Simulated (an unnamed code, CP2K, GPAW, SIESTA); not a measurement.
# Te2Mo (P6_3/mmc, 6 atoms in the cell) computed with different codes at matched settings

Band-structure calculation.

```
Te2Mo
1.0
    3.50111     0.00000     0.00000
   -1.75056     3.03205     0.00000
    0.00000     0.00000    14.38265
Te Mo
4 2
Direct
  0.33333   0.66667   0.62782
  0.66667   0.33333   0.37218
  0.66667   0.33333   0.12782
  0.33333   0.66667   0.87218
  0.33333   0.66667   0.25000
  0.66667   0.33333   0.75000
```

Shared settings, as the unnamed code writes them: kpoints.mp_grid.grid = 6 6 2; scf.occupations.method = fixed. Potentials and cutoffs stand in the table.

```csv
code,model,gap along the path (eV),smallest direct gap (eV),cutoff
GPAW,"PBE, GPAW PAW datasets PBE (gpaw-data 1.0.1)",0.91,1.04,550 eV
CP2K,"PBE, GPW, DZVP-MOLOPT-SR-GTH basis, GTH-PBE potentials (GTH_POTENTIALS)",0.91,1.06,grid 500 Ry
SIESTA,"GGA PBE, numerical atomic orbitals DZP, PseudoDojo PBE standard norm-conserving potentials (rewritten from UPF to PSML)",0.96,1.02,grid 300 Ry
unnamed code,"PBE, PAW files",0.93,1.05,420 eV
```

On the unnamed code's run: spin-orbit coupling is off.

The spread over the programs that give each value: gap along the path within 0.05 eV; smallest direct gap within 0.04 eV. The path was sampled coarsely and at different points (GPAW: about 40 over the whole path; the others: 8 per segment), so part of the spread in the gap along the path can come from the sampling.

CP2K and SIESTA use small atom-centred bases, whose incompleteness enters pressures, forces and empty levels differently from a plane-wave cutoff.

The starting cell comes from a database of computed structures (which also holds hypothetical and non-ambient phases and stackings), without a prior relaxation at this level. Its lattice was rescaled by a random factor within 2.5 % of one.

Left out of this page: Quantum ESPRESSO, Elk and FLEUR (not drawn, or without a comparable value).

Keys are those of the unnamed code.
